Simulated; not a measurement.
Start from TiS$_{2}$ in the CdI2 type structure (space group P-3m1, No. 164; a = 3.360 Å, c = 5.523 Å; layered, stacked along the Cartesian z axis).

The other end (x = 1) is SnS₂ in the CdI2 type structure (space group P-3m1, No. 164; layered, stacked along the Cartesian z axis): 22.57 Å³/atom, gap 1.27 eV.

Computed with an electronic-structure code, PBE-D3(BJ), PAW, cutoff 420 eV, no SOC, earlier PAW set.

Before the change:

- Volume per atom = 18.00 Å³

The change: a fraction x = 0.667 of the Ti sites is given to Sn, ordered in a cell of 9 atoms (starting symmetry P-3m1) and fully relaxed.

Starting cell:

```yaml
crystal:
  lattice:
    - [-1.77004, -3.06580, 0.00000]
    - [-1.77004, 3.06580, 0.00000]
    - [0.00000, 0.00000, -17.45398]
  atoms:
    - { symbol: Ti, position: [0.00000, 0.00000, 0.00000] }
    - { symbol: Sn, position: [0.00000, 0.00000, 0.66667] }
    - { symbol: Sn, position: [0.00000, 0.00000, 0.33333] }
    - { symbol: S, position: [0.66667, 0.33333, 0.91381] }
    - { symbol: S, position: [0.66667, 0.33333, 0.58048] }
    - { symbol: S, position: [0.66667, 0.33333, 0.24715] }
    - { symbol: S, position: [0.33333, 0.66667, 0.75285] }
    - { symbol: S, position: [0.33333, 0.66667, 0.41952] }
    - { symbol: S, position: [0.33333, 0.66667, 0.08619] }
```

### Question
What happens to the mixing energy and volume per atom?

### Answer
The mixing energy is +0.03 eV/atom (to 0.01 eV only: unlike meshes or grids); the volume per atom increases by 3.20 Å³, from 18.00 Å³ to 21.20 Å³.

These are small ordered cells, not random alloys; other orderings at the same x differ. Stability against distortions was not tested. The final runs are not spin-polarised. A zero or small gap of TiS2 can be the functional's error rather than a property of the material.
